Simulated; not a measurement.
**A computed series for OsCl4: element substitutions**

The reference is OsCl4 (space group Cmmm, No. 65; a = 8.0915 Å, b = 8.7393 Å, c = 3.5779 Å; ferromagnetic; made of chains).

Each row replaces one element on all its sites; cell and atoms are relaxed.

The values are results of an electronic-structure code, PBEsol, PAW, cutoff 420 eV, no spin-orbit coupling, not measurements.

```json
[
 {"variant": "base", "shortest interatomic distance": "225.4 pm", "band gap": "0.22 eV"},
 {"variant": "Os → Ir", "shortest interatomic distance": "227.4 pm", "band gap": "zero"},
 {"variant": "Os → Sn", "shortest interatomic distance": "233.1 pm", "band gap": "1.95 eV"},
 {"variant": "Os → Co", "shortest interatomic distance": "216.9 pm", "band gap": "zero"}
]
```

With Os present, leaving out spin-orbit coupling can change the band edges. No phonon test of stability was made. As relaxed here, IrCl4, SnCl4 and CoCl4 are hypothetical phases, made by substitution into the OsCl4 structure. No Hubbard U is applied and the magnetic state is the run's own (CoCl4 weakly magnetic); small cells can't hold the antiferromagnetic order that many such compounds have, so gaps and moments can be off. The gap of OsCl4 joins edges of opposite spin (a spin-flip gap). Spin-polarised in the final run: base and CoCl4; the other runs are not. An odd electron count without spin: IrCl4. No dispersion term is included in the PBEsol runs. IrCl4 has a high density of states at the Fermi level and may be magnetic at this level. The zero or small gap of OsCl4 can change with the level of theory.
